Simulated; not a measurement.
Results of LDA (plane waves, PAW) for CsCl-type TlI (high-temperature phase).

Numerical settings: plane-wave cutoff 520 eV, 8×8×8 k mesh, Fermi–Dirac smearing 0.01 eV, scalar-relativistic PAW data made under PBE.

Computed at the level's own relaxed cell.

Give the computed band gap, smallest direct gap on the k points sampled, Γ–Γ gap and lattice constant a.


- band gap = 1.10 eV
- smallest direct gap on the k points sampled = 1.60 eV
- Γ–Γ gap = 6.78 eV
- lattice constant a = 4.064 Å

Note: the volume lies 9 % below that of the published cell.

Spin–orbit coupling is not included; with these elements it can move the gap by several tenths of an eV or more.

Cost on a shared machine: very roughly 17 core-seconds.

The program is a first-principles code.
